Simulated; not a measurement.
Relaxation of the atoms of a (001) slab of Te (cut from a parent of space group no. 152; 3 atoms in the cell) at several settings

```
CELL_PARAMETERS angstrom
      4.52405     0.00000     0.00000
     -2.26202     3.91794     0.00000
      0.00000     0.00000    13.93340
ATOMIC_POSITIONS crystal
  Te 0.25670 0.00000 0.35885
  Te 0.00000 0.25670 0.50000
  Te 0.74330 0.74330 0.64115
```

Base: PBE. Its settings: basis.ecutwfc = 420 eV; kpoints.mp_grid.grid = 5 5 1; hamiltonian.xc = pbe; hamiltonian.pseudopotentials = {kind: paw} (the program's default PAW files); scf.occupations.method = gaussian; scf.occupations.width = 0.2 eV.

Each line gives the change from the base single point and the result:

- relax: default → atoms: pressure averaged over the cell with its vacuum -0.82 GPa; largest force (vector length) 0.009 eV/Å; relaxation steps 7; free energy against the base single point -147.4 meV/atom.
- atoms moved at random; relax: default → atoms; relax.f_tol: default → 0.1 eV/Å: pressure averaged over the cell with its vacuum -0.82 GPa; largest force (vector length) 0.006 eV/Å; relaxation steps 7; free energy against the base single point -147.4 meV/atom.
- atoms moved at random; relax: default → atoms; relax.f_tol: default → 0.005 eV/Å: pressure averaged over the cell with its vacuum -0.83 GPa; relaxation steps 8; free energy against the base single point -147.4 meV/atom.

The starting cell comes from a database of computed structures (which also holds hypothetical and non-ambient phases and stackings), without a prior relaxation at this level. The slab is cut from that crystal, with unrelaxed faces in the base single point only. It is just three atomic layers thick, and relaxation rearranges it: the in-plane coordinate 0.257 goes to about 0.333, which gives a sheet of higher symmetry in place of pieces of the crystal's helical chains. The energy gained is that of this rearrangement, not of a small surface relaxation. Its lattice was rescaled in the plane by a random factor within 2.5 % of one. Spin polarisation is off, though cut faces can carry moments.

Keys are those of the program.
